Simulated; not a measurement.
Consider this model of liquid or glassy (it is in mid-quench) Si$_{80}$O$_{40}$. The frame is taken from the quench, at a set temperature of 1440 K (mean kinetic temperature of the ramp that ends there 1575 K), run with the CHGNet potential and a short-range wall. O atoms were pushed apart under 1.9 Å during the dynamics, to hinder bonds among them. The volume is set by the preparation, not predicted. It is a model cell: composition and starting density were chosen by hand, and all elements were melted together. Formal charges leave 240 electrons over. Levels lie close to the Fermi energy in this frame, and no moments were tried. The stretch lasted under a few ps.

```xyz
120
Lattice="12.9388 0.0000 0.0000 0.0000 12.9388 0.0000 0.0000 0.0000 12.9388" Properties=species:S:1:pos:R:3 pbc="T T T"
Si     5.8694    10.0044     1.0493
Si     5.7138    10.0071    11.7804
Si     5.0086     7.0352     7.5935
Si     0.4491    10.8637    12.8797
Si     8.2114     6.8881     8.0903
Si     6.2109    11.4037     9.9547
Si     8.7185     4.2028     5.7626
Si     4.3447     5.8951     0.3309
Si     1.1436     3.9122    12.3961
Si     8.9061     9.4342     1.2407
Si     2.6822    10.2448     9.1947
Si     1.8384    12.6504    12.4527
Si     8.5455     4.1538    12.0252
Si     4.5795     5.8921    10.8006
Si     3.3837     0.6226     4.9553
Si    12.2675     0.0285     0.3757
Si     2.1402     6.3458     4.4896
Si     0.0308     8.2269     1.1259
Si     8.8006     8.4475     5.4876
Si    11.2492     0.9060    10.3899
Si     4.1166     8.6185     4.7213
Si     7.3331     6.6633     2.0452
Si     2.3332    11.6308     7.0972
Si     0.9888     1.2890     4.3480
Si    10.1986     3.0445     1.4975
Si     3.2461     8.8860    11.1570
Si     5.3031     9.3987     8.9726
Si     0.8472     9.1638    11.3779
Si     4.7948     7.8789     2.0774
Si     5.7444     0.1441     8.5737
Si     1.4165     2.4794    10.8524
Si     2.1791     3.5985     7.9075
Si     6.8787     0.6352     1.5541
Si    10.4184     4.8542     3.6329
Si    10.0874    11.4938     7.9432
Si     1.3626    10.9948     3.8564
Si     6.1901     9.2864     5.9299
Si     4.2184     1.3634     0.8976
Si    11.4396     0.6225     8.0353
Si     9.4497     1.2486     7.0522
Si     2.6617    10.4211     1.0346
Si     1.2964     5.6962     7.8300
Si     0.9789     8.6976     8.7827
Si    10.3833     0.4964     1.4017
Si    10.6385     3.1674     7.6491
Si    11.8552    10.1204     8.8317
Si     7.4321     3.3891     2.7582
Si     5.2824     3.7432    12.3475
Si    10.2527    11.0933     3.4774
Si     8.4772     2.2960     4.3893
Si     8.6897    10.5948     5.0568
Si     8.5528    11.7461    12.3775
Si     6.3634     7.9268    11.0069
Si     4.7839     3.2070     6.3850
Si    12.6821    11.6126    10.6573
Si     0.8541     1.6352     1.6796
Si    10.9597     3.4938    10.0140
Si     5.6530     4.6840     4.5862
Si     2.5837     5.0399    10.8234
Si     2.6420     7.5236     6.6350
Si     4.4496     6.4274     4.1158
Si     0.7123     0.5755     7.3724
Si     8.5508    11.8496     9.8747
Si     5.6459    11.7452     3.5342
Si     1.3534     6.9579    10.4402
Si     7.9702     1.2712     9.1036
Si    10.2492     8.7766     9.9130
Si    12.2927     5.6595    11.8295
Si     1.6034     3.9669     3.0962
Si     6.2481     2.4485     9.0136
Si     3.5365    10.9658    11.7167
Si    10.4379     7.3328     2.9287
Si     1.6816    12.6646     9.9272
Si     0.9336     8.3868     4.1982
Si     9.5504     6.7453    12.3211
Si     2.8482     2.0619     2.7110
Si     2.9780     7.9196     0.3495
Si     4.4900    10.6109     7.0692
Si     3.6610     7.5026     9.5357
Si    12.1732     4.4516     6.1700
O      5.7894     3.6561     3.3684
O      4.4869    12.2576     4.6017
O      8.6021     7.3868     6.6842
O     12.0263     2.4244    10.5777
O      6.9135    12.7024     3.1406
O      8.5905     5.7012    11.6888
O     11.6116     7.6094     1.7645
O      4.1759     1.8381     5.8349
O      9.5949    12.7996     0.0347
O      7.0899     3.9768    12.7401
O      8.9529    10.2507    12.7684
O     10.1430     7.6433    11.1581
O      5.1622     0.2037     1.6568
O      9.4898     4.2213     0.6010
O      4.8904     2.9004     0.8321
O      1.2868     2.1143     7.4670
O     11.8924     4.6861     4.4935
O      7.3546     4.9941     2.3501
O     10.1595    10.1102     2.1309
O      9.3168    11.1381     6.5065
O      9.3273     3.2442    10.8614
O      0.1167     9.9380     4.6193
O     12.8061     5.7818     6.8087
O      7.5559     2.1067     1.5931
O      6.8306    10.4315     4.9234
O      8.7396     8.2490     8.9713
O      1.0310     7.9155     2.5762
O      5.8800     3.0126     7.4039
O     11.1231     6.0166    12.7337
O     11.4826     5.0265    10.5936
O      9.7594     7.6004     4.5123
O     11.0107     3.9756     2.4136
O      6.5744     6.2671     7.8674
O      3.5880     4.0374     7.2553
O      0.9724    12.4936     4.3659
O      3.2332     0.8628    12.6922
O      9.1052     7.8996     2.0801
O      7.3661    10.0105     1.7644
O     10.2473    12.6597     2.7813
O      7.1397    12.2677     0.3448
```

These are PBE, scalar-relativistic without spin-orbit coupling (plane waves to 420 eV, PAW) values and carry that method's errors. Sampling: the zone centre alone; Fermi-Dirac width 0.1 eV; no spin polarisation. One k-point is coarse where levels lie close to the Fermi energy, as here: forces can move by some tenths of an eV/Å on a denser mesh.

What static pressure (without the ions' kinetic part) does the frame have on this sampling and cutoff?

0.66 GPa

Give the DFT forces beside those of the CHGNet potential, and the mean absolute difference of the components.


```
atom     Fx     Fy     Fz  Fx CHGNet  Fy CHGNet  Fz CHGNet
----  -----  -----  -----  ---------  ---------  ---------
Si1   -0.80  -0.41   3.51      -0.02      -0.34       1.81
Si2   -0.32   0.46  -1.22      -0.28       0.13      -0.75
Si3    1.25   0.29  -0.26       1.19      -0.32      -0.11
Si4   -0.99  -0.91   1.79      -1.01      -0.29       1.18
Si5   -1.52  -1.36   3.23      -1.41      -0.49       2.49
Si6    0.69  -0.92   0.22       0.99      -0.74       0.32
Si7    0.42   0.15  -0.76       1.02      -0.66      -0.52
Si8   -0.29   0.84   0.03       0.04       0.42      -0.49
Si9   -0.30   1.73   2.33      -0.04       2.19       1.91
Si10  -0.87   0.08   1.99      -0.62       1.01       1.93
Si11   0.62   1.50  -0.48       0.24       1.42      -0.31
Si12   1.92   1.80  -0.29       1.77       1.69      -0.30
Si13   0.58  -1.15   2.05       0.59      -1.64       2.16
Si14   2.86  -0.19   0.88       2.95       0.09       1.34
Si15   0.84   0.50   0.96       1.02       0.90      -0.21
Si16   2.97   0.86  -0.72       2.12       0.20      -0.21
Si17   0.17  -0.80   0.55       0.39      -0.48       0.28
Si18   2.19   0.41   0.15       1.17      -0.12       0.86
Si19  -0.80  -1.82   0.36       0.04      -1.08      -0.29
Si20   0.00  -2.43   0.40       0.37      -1.48       0.04
Si21  -0.59   0.60   0.37       0.10       0.25       0.57
Si22  -1.02  -1.22  -0.28      -0.94      -0.93       0.07
Si23   0.01   0.33  -0.22      -0.07       0.05       0.63
Si24   0.32  -0.60  -0.13       0.19      -0.40      -0.64
Si25  -2.23  -2.15  -1.44      -0.98      -0.94      -1.98
Si26  -0.07  -0.73   2.05      -0.39      -0.58       1.37
Si27   0.07  -0.94  -0.01      -0.06      -0.24      -0.06
Si28  -0.43  -0.77  -0.59      -0.29      -0.59      -0.45
Si29   0.32  -0.05  -0.53       0.17      -0.35      -0.33
Si30  -0.88   0.33  -0.61      -0.37       0.27      -0.61
Si31   0.67  -0.93  -2.13       0.31      -1.49      -1.72
Si32  -1.75  -2.37   1.06      -1.26      -1.34       0.51
Si33  -1.63  -5.10   1.54      -1.14      -3.96       0.67
Si34   0.33   1.31   2.27       0.51       1.18       1.59
Si35  -0.03   0.30   0.15       0.15       0.10       0.09
Si36  -0.40  -0.79   0.47      -1.10      -1.06       0.54
Si37  -1.05  -1.14   0.61      -0.94      -0.71       0.10
Si38  -1.35   0.98   2.83      -0.19       0.92       1.88
Si39   0.08  -0.56   0.25      -0.24      -0.10       0.01
Si40  -1.66   0.65  -0.43      -1.20       0.80       0.07
Si41  -0.42  -0.18   0.07      -0.06      -0.10      -0.32
Si42  -0.88   2.40   0.19      -1.02       1.30      -0.13
Si43  -0.46  -0.55  -0.76      -0.62      -0.14      -0.39
Si44  -0.11   1.19  -1.41       0.01       0.83      -1.08
Si45  -0.30   0.45  -0.52      -0.07       0.66      -0.39
Si46   0.40  -0.29   0.54       0.21      -0.20       0.57
Si47  -1.91   0.80   0.63      -1.85       0.72       0.38
Si48   2.12   1.00   0.21       2.03       0.30       0.83
Si49   1.41   0.84  -0.68       0.46       0.48      -0.96
Si50   1.54  -0.30   1.21       0.75       0.24       1.57
Si51  -1.43   1.29   0.30      -0.62       0.50       0.21
Si52  -2.01   1.64  -1.16      -1.62       1.45      -0.42
Si53  -0.46  -0.31  -0.56      -0.64      -0.40      -0.35
Si54  -2.50   2.70  -3.19      -3.06       1.61      -2.77
Si55  -0.88   0.22  -0.71      -0.96       0.11      -0.25
Si56  -1.28   0.37   0.04      -0.99      -0.12      -0.16
Si57  -2.57   3.41   0.73      -2.34       2.54       0.35
Si58   0.64  -1.33   2.96       0.59      -0.72       1.37
Si59  -1.84  -1.72  -0.19      -1.97      -1.29       0.18
Si60   0.08  -0.62   0.69      -0.14      -0.25       0.06
Si61  -0.54   1.53  -1.17      -1.04       1.01      -1.07
Si62   1.14  -0.45   0.21       0.57      -0.68       0.59
Si63  -0.20   0.45   0.39      -0.86       0.74       0.16
Si64  -0.15  -1.72  -0.80      -0.15      -0.47       0.01
Si65  -1.70  -0.68  -0.35      -0.97      -0.06      -0.24
Si66   4.08  -2.70  -0.63       3.60      -3.13      -0.42
Si67  -3.19  -1.77  -0.12      -2.23      -1.48      -0.32
Si68   4.48  -0.56  -1.89       2.88      -0.99      -1.79
Si69  -0.52   0.31  -0.17       0.05       0.24       0.24
Si70  -3.68   1.84  -0.53      -3.27       2.31      -0.93
Si71   0.06   1.74   0.09       0.17       1.62       0.42
Si72  -0.65  -1.86   0.57       0.26      -1.78       0.71
Si73   0.22   0.34  -0.47       0.48      -0.25      -0.80
Si74  -0.01   1.05  -0.21      -0.60       0.61       0.42
Si75   1.77   1.71   3.06       2.77       0.53       1.57
Si76   0.79  -0.72   0.58       0.44      -0.72       0.99
Si77  -0.40  -0.20   0.74       0.08       0.02       0.74
Si78  -0.09   0.32   0.10      -0.21       0.09       0.27
Si79   0.15  -0.30  -2.25       0.20      -0.41      -1.90
Si80  -0.86  -0.93  -1.95      -0.52      -0.53      -1.12
O81    0.77  -2.52  -1.62       0.30      -1.88      -0.51
O82   -0.17   1.40  -0.27       0.05       1.20      -0.27
O83    1.36   0.76  -3.16       0.63       0.59      -2.30
O84    1.05  -0.68   0.63       0.53      -0.84       0.63
O85    1.52   1.65  -1.05       1.07       0.71      -0.44
O86   -1.40  -0.88  -2.46      -0.86       0.19      -1.76
O87   -1.25   0.37   1.56      -0.90       0.12       1.23
O88   -0.55  -1.75  -0.99      -0.40      -1.50      -0.73
O89    0.86   1.44   1.55       0.38       0.63       0.59
O90   -1.91  -1.20  -1.88      -2.11      -0.97      -1.67
O91    0.85  -1.77  -0.54       0.59      -1.47      -0.36
O92    1.39   3.28  -3.29       0.76       1.94      -1.56
O93    0.86   2.46  -2.15      -0.08       1.86      -1.61
O94   -0.86  -1.92  -2.28      -0.89      -1.33      -1.86
O95    0.15  -1.95  -1.44       0.11      -0.99      -1.06
O96    1.68   2.38   0.39       1.12       1.85      -0.10
O97   -0.08   0.31   2.56      -0.56       0.17       1.53
O98    1.60   2.14  -1.26       1.76       1.55      -0.90
O99   -0.81  -0.01  -0.29      -0.37      -0.12       0.09
O100  -0.24   0.38   0.50      -0.22       0.16       0.40
O101   1.00   0.68   0.10       1.23       0.70      -0.10
O102   1.78  -1.22  -1.55       2.28      -0.77      -1.68
O103   0.50   0.62   1.03       0.60      -0.07       0.81
O104  -1.23  -0.90  -0.57      -1.00       0.24      -0.03
O105   1.44   2.87  -1.38       0.94       1.73      -0.78
O106   1.83   0.36   1.25       0.61      -0.36       0.65
O107  -1.09   1.32  -0.15      -0.84       1.10      -0.39
O108   4.32  -1.06   4.20       4.13      -0.84       3.89
O109  -3.67   1.61   2.90      -3.32       1.62       2.60
O110  -1.18  -2.93  -3.16      -0.39      -1.92      -2.24
O111   1.51   0.23  -1.52       1.22       0.36      -1.35
O112   2.38   0.51   0.86       1.68       0.37       0.78
O113  -0.10   1.30   0.42       0.52       1.72       0.61
O114   0.29  -0.94  -0.60       0.39      -0.41      -0.89
O115  -1.04  -0.15  -0.74      -0.80       0.54      -0.36
O116  -0.50  -0.81  -0.87      -0.69      -0.95      -0.68
O117  -0.51   0.52  -0.02      -1.21       0.18      -1.13
O118   2.18  -1.60  -0.14       0.97      -1.13      -0.05
O119  -0.84  -0.63   1.39      -0.52      -1.04       1.41
O120   0.92   2.15   0.51       0.78       1.56       0.26
```
(forces in eV/Å)
Mean absolute difference 0.427 eV/Å against an r.m.s. DFT component of 1.42 eV/Å.
